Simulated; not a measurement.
Take TaC in the rock salt structure (space group Fm-3m, No. 225; a = 4.476 Å) as the base.

The other end (x = 1) is WC in the rock salt structure (space group Fm-3m, No. 225; a model cell, its experimental status unchecked): 10.50 Å³/atom, gap zero; this end may not be an ambient phase.

Calculations: PBE (plane waves to 420 eV, PAW, no SOC), earlier PAW set.

W replaces a fraction x of Ta; each row is one arrangement (x, atoms in the cell, starting space group or random), fully relaxed.

One change was made to it. Results:

The shortest interatomic distance drops by 0.023 Å (2.238 Å → 2.215 Å); the deviation of the volume from the linear (Vegard-type) interpolation comes out as -0.1 %.

### Question
Name the change that was made.
A) x(W) = 0.667, 6 atoms, I4/mmm
B) x(W) = 0.75, 8 atoms, Pmmm
C) x(W) = 0.25, 8 atoms, Pmmm

### Answer
C, x(W) = 0.25, 8 atoms, Pmmm. For comparison, the shortest interatomic distance in the other runs: x(W) = 0.667, 6 atoms, I4/mmm gives 2.177 Å; x(W) = 0.75, 8 atoms, Pmmm gives 2.189 Å.

These are small ordered cells, not random alloys; other orderings at the same x differ. No phonon test of stability was made. The final runs are not spin-polarised. An odd electron count without spin: Ta3WC4, TaC, TaW2C3 and TaW3C4.

The program is an electronic-structure code.
